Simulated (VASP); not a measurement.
## Band gap of rock-salt oxides and chalcogenides of divalent metals: G0W0@PBE against PBE

VASP (plane waves, PAW); cells keep the symmetry of their structure type. No spin-orbit coupling. PBE gaps are read over mesh and path in cells relaxed at that level, G0W0@PBE gaps on the k-mesh, which holds both edges, in given cells near the measured ones. The two cells differ, so the slope holds a volume effect too. GW rows use other potentials and cut-offs than the column shows. GW: ENCUTGW 200 eV, mesh [4, 4, 4], about 80 bands an atom.

Here x stands for PBE gap and y for G0W0@PBE gap.

```csv
solid,PBE gap (eV),G0W0@PBE gap (eV),cut-off (eV)
SrTe,1.77,2.8,520
CaSe,2.08,3.7,520
BaO,2.10,3.2,520
BaS,2.16,3.4,520
CaS,2.38,4.2,400
MgS,2.75,4.3,520
SrO,3.28,5.0,520
CaO,3.64,?,520
MgO,4.49,7.3,520
```

Taking a straight line for y over the 8 complete rows: With u = x - 2.6, the rows have u = -0.8300, -0.5200, -0.5000, -0.4400, -0.2200, 0.1500, 0.6800, 1.8900. Means: u 0.026250, y 4.24. About the means, the sum of products is 8.6841 and the sum of squares of u is 5.5028; the slope is their ratio. Least squares gives y = 4.20 + 1.578·u. Residuals (row less fit): -0.09, 0.32, -0.21, -0.11, 0.35, -0.14, -0.27, 0.12; standard error 0.26 (degrees of freedom: 6). The slope is 1.58 with a standard error of 0.11.

Problem. Estimate the missing y (x = 3.64); what did the run itself give?

Solution. u = 1.0400, so y = 4.20 + 1.578 × 1.0400 = 5.84 eV. The calculation gives 6.0 eV, 0.16 eV above the prediction (3.6 % of the range of y in the table). The row lies between fitted rows. From the scatter of the fitted rows alone, a prediction at this place has a standard error of 0.29 eV, so the miss is 0.5 times that.

For SrTe, CaSe, BaO, BaS, CaS, MgS, SrO, CaO, MgO: the mesh is coarse and the basis finite, so the quasiparticle values are not converged. Spin-orbit coupling is left out, which can shift this property for SrTe, CaSe. The rows are a random draw from the solids of this series computed here; series whose standard error about the line passes 12 to 30 % of the range of y, or with no trend, aren't shown in this form.
